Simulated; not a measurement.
The reference is KMgF$_{3}$ in the cubic perovskite structure (space group Pm-3m, No. 221; a = 4.054 Å).

Structures relaxed with plane-wave PAW DFT at the PBE level (unnamed code 420 eV), without spin-orbit coupling.

Base:

Simulated powder pattern, Mo Kα, λ = 0.71073 Å (kinematic, ideal powder, no thermal factors, no anomalous dispersion; the 10 strongest lines at most, above 2 %, up to 2θ = 40°):

| 2θ (°) | I/Imax (%) | hkl |
|---|---|---|
| 14.24 | 76 | (110) |
| 17.47 | 72 | (111) |
| 20.19 | 100 | (200) |
| 24.80 | 32 | (211) |
| 28.71 | 58 | (220) |
| 32.19 | 14 | (310) |
| 33.80 | 18 | (311) |
| 35.35 | 17 | (222) |
| 38.29 | 16 | (321) |

Perturbation: every lattice vector is stretched by 1.80 %; the atoms relax in the strained cell.

### Question
How do the reflections move or split?

### Answer

Simulated powder pattern, Mo Kα, λ = 0.71073 Å (kinematic, ideal powder, no thermal factors, no anomalous dispersion; the 10 strongest lines at most, above 2 %, up to 2θ = 40°):

```csv
2θ (°),I/Imax (%),hkl
13.99,75,(110)
17.15,72,(111)
19.83,100,(200)
24.35,32,(211)
28.19,59,(220)
31.60,14,(310)
33.19,18,(311)
34.71,18,(222)
37.59,16,(321)
```

The indices refer to the base's conventional cell; one index is shown for lines that coincide.

No phonon test of stability was made.
